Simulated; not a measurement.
Base system: ZrS$_{2}$ in the CdI2 type structure (space group P-3m1, No. 164; a = 3.578 Å, c = 5.540 Å; layered, stacked along the Cartesian z axis). Axes: x lies along a and z along c of the hexagonal cell.

The values are results of Kohn–Sham DFT with the PBEsol-D3(BJ) functional, run with PAW and 420 eV plane waves, scalar-relativistic without spin-orbit coupling, not measurements.

Base values:

```
Property                              Result
---------------------  ---------------------
Valence-band top at Γ  0.00, -0.35, -0.35 eV
Smallest direct gap                  1.22 eV
```

Modification: uniaxial strain ε_xx = −1.50 %, all other strain components held at zero; the atoms relax in the strained cell.

### Question
Estimate the effect on the energy relative to the base, valence-band top at Γ, smallest direct gap and stress.

### Answer
The energy grows by 2.1 meV/atom; the valence-band top at Γ (three highest levels, from the VBM) goes from 0.00, -0.35, -0.35 eV to 0.00, -0.27, -0.37 eV; the smallest direct gap shrinks by 0.095 eV, from 1.22 eV to 1.12 eV; the stress (xx, yy, zz, yz, xz, xy; compression positive) is (2.26, 0.43, 0.19, -0.07, 0.00, 0.00) GPa.

Stability against distortions was not tested. The zero or small gap of ZrS2 can change with the level of theory.
